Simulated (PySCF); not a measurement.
PySCF 2.14.0, B3LYP/def2-svp: Ba(SH)(k2OAc) (CC1[O][Ba]([SH])<-[O]=1), 10 atoms. The geometry is a generated start, not checked to be a minimum at this level.

```json
{
  "task": "energy",
  "method": "b3lyp",
  "basis": "def2-svp",
  "two_electron_scheme": "exact four-centre integrals",
  "mf.init_guess": "minao (default)",
  "mf.DIIS": "CDIIS (default)",
  "mf.diis_space": "8 (default)",
  "mf.grids.level": "3 (default)",
  "effective_core_potentials": "those of the basis set, past Kr",
  "basis_functions": "117",
  "grid_points": "138440"
}
```

```xyz
10

Ba    -0.3235     2.2828     0.0537
S      0.1453     1.8481    -2.7006
H     -0.0334     3.0467    -3.2409
C      0.1134    -1.6840     0.9242
C     -0.0799    -0.1844     0.7565
O     -1.2271     0.2405     0.5174
O      0.9203     0.5490     0.8575
H      0.9550    -1.8728     1.5851
H     -0.7997    -2.1282     1.3080
H      0.3296    -2.0978    -0.0608
```

The reference run uses exact four-centre integrals. One run each, on a shared machine, so no times are given.

Settings tried, all else as in the reference:
- mol.max_memory = 200 MB, mf.direct_scf_tol = 1e-10
- mol.max_memory = 200 MB, mf.direct_scf_tol = 1e-09
- mol.max_memory = 200 MB, mf.direct_scf_tol = 1e-07, mf.conv_tol = 1e-06 Hartree
- mol.max_memory = 200 MB, mf.direct_scf_tol = 1e-06, mf.conv_tol = 1e-06 Hartree
- mol.max_memory = 200 MB, mf.direct_scf_tol = 1e-08, mf.conv_tol = 1e-06 Hartree

Question: Sort the settings: which keep to the reference within 1.0 meV/atom in energy, and which don't?

Answer: Within it: mol.max_memory = 200 MB, mf.direct_scf_tol = 1e-10; mol.max_memory = 200 MB, mf.direct_scf_tol = 1e-09; mol.max_memory = 200 MB, mf.direct_scf_tol = 1e-08, mf.conv_tol = 1e-06 Hartree; mol.max_memory = 200 MB, mf.direct_scf_tol = 1e-07, mf.conv_tol = 1e-06 Hartree. Outside: mol.max_memory = 200 MB, mf.direct_scf_tol = 1e-06, mf.conv_tol = 1e-06 Hartree.

| setting | energy against the reference |
|---|---|
| mol.max_memory = 200 MB, mf.direct_scf_tol = 1e-10 | under 0.001 meV/atom |
| mol.max_memory = 200 MB, mf.direct_scf_tol = 1e-09 | under 0.001 meV/atom |
| mol.max_memory = 200 MB, mf.direct_scf_tol = 1e-08, mf.conv_tol = 1e-06 Hartree | under 0.001 meV/atom |
| mol.max_memory = 200 MB, mf.direct_scf_tol = 1e-07, mf.conv_tol = 1e-06 Hartree | +0.0049 meV/atom |
| mol.max_memory = 200 MB, mf.direct_scf_tol = 1e-06, mf.conv_tol = 1e-06 Hartree | +1.6 meV/atom |

Total energies are compared; such shifts often cancel in part in energy differences. The small max_memory forces a direct SCF, where direct_scf_tol acts; the reference holds its integrals in memory. Also tried and not ranked: mol.max_memory = 200 MB, mf.direct_scf_tol = 1e-08 (ended without SCF convergence in 50 cycles); mol.max_memory = 200 MB, mf.direct_scf_tol = 1e-11 (same energy as a listed run); mol.max_memory = 200 MB, mf.direct_scf_tol = 1e-12 (same energy as a listed run); mol.max_memory = 200 MB (same energy as a listed run). The tolerance is a choice made for this comparison.
